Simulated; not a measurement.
Starting structure for F on the 1x1 (100) surface of rock-salt TiC (cut with top plane C + Ti), one in a 2x1 cell, started at the site 'top Ti'.

```
CELL_PARAMETERS angstrom
      6.12783     0.00000     0.00000
      0.00000     3.06391     0.00000
      0.00000     0.00000    25.50000
ATOMIC_POSITIONS crystal
  C  0.00000 0.00000 0.37102
  C  0.50000 0.00000 0.37102
  Ti 0.25000 0.50000 0.37574
  Ti 0.75000 0.50000 0.37574
  C  0.25000 0.50000 0.45751
  C  0.75000 0.50000 0.45751
  Ti 0.00000 0.00000 0.45820
  Ti 0.50000 0.00000 0.45820
  C  0.00000 0.00000 0.54249
  C  0.50000 0.00000 0.54249
  Ti 0.25000 0.50000 0.54180
  Ti 0.75000 0.50000 0.54180
  C  0.25000 0.50000 0.62898
  C  0.75000 0.50000 0.62898
  Ti 0.00000 0.00000 0.62426
  Ti 0.50000 0.00000 0.62426
  F  0.50000 0.00000 0.71134
```

Level of theory: PBE (plane waves to 420 eV, PAW).

Slab: 17 atoms, 6.6 Å thick at the start under the adsorbate (thin: gaps and levels are the slab's own); k 5x10x1, smearing 0.1 eV, dipole-corrected; 8 atoms held, the rest relaxed; symmetry of the start imposed; no spin, no spin-orbit, no U, no dispersion correction. Held atoms (counted from 1): 1, 2, 3, 4, 5, 6, 7, 8.

Problem. Which atoms move most when this structure relaxes, how far, and what energy is gained?

Solution. the energy falls by 1.37 eV. At the end it is bonded to Ti. In PBE it is, or lies within 0.03 eV of, the lowest of the starts that converged. Moves over a fifth of the largest (Å, atoms counted from 1):

```json
[
 {"atom": "Ti16", "Δx": "0.00", "Δy": "0.00", "Δz": "0.31"},
 {"atom": "F17", "Δx": "0.00", "Δy": "0.00", "Δz": "-0.13"},
 {"atom": "C13", "Δx": "-0.04", "Δy": "0.00", "Δz": "-0.05"},
 {"atom": "C14", "Δx": "0.04", "Δy": "0.00", "Δz": "-0.05"}
]
```

Path of the relaxation:

```csv
step,E − E_final (eV),largest force component (eV/Å)
1,1.367,4.622
2,0.321,3.061
4,0.040,1.049
5,0.003,0.207
6,0.000,0.026
7,0.000,0.026
```
